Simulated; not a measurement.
How far PBE and r2SCAN part for Ag, uniaxial stress, 2 GPa tension along x

Consider Ag in the fcc (Cu type) structure (space group Fm-3m, No. 225; a = 4.149 Å; relaxed with 0.1 eV smearing). Axes: x, y, z lie along the cube axes.

(Cell as relaxed with PBE.)

Levels (PAW, earlier PAW set): PBE (420 eV, no spin-orbit coupling); r2SCAN (500 eV, no spin-orbit coupling).

Each level relaxes its own structure.

```json
[
 {"base": "volume per atom", "PBE": "17.85 Å³", "r2SCAN": "17.29 Å³"},
 {"base": "lattice parameter a", "PBE": "4.149 Å", "r2SCAN": "4.105 Å"},
 {"base": "band gap", "PBE": "zero", "r2SCAN": "zero"}
]
```

One thing is altered: uniaxial stress, 2 GPa tension along x; all other stress components relax to zero.

| quantity | PBE | r2SCAN |
|---|---|---|
| shortest interatomic distance | 2.886 Å | 2.860 Å |
| mean lateral Poisson ratio | 0.38 | 0.38 |
| energy relative to the base (free energy F) | +4.4 meV/atom | +3.8 meV/atom |

PBE's shortest interatomic distance lies 0.0253 Å above r2SCAN's (0.9 %); PBE's energy relative to the base lies 0.6 meV/atom above r2SCAN's; the two agree on the mean lateral Poisson ratio. Neither level is exact; r2SCAN is the comparison here, not a measurement.

Load acts through the strain it causes; cell and atoms are relaxed under it. Stability under load was not tested beyond the relaxation.
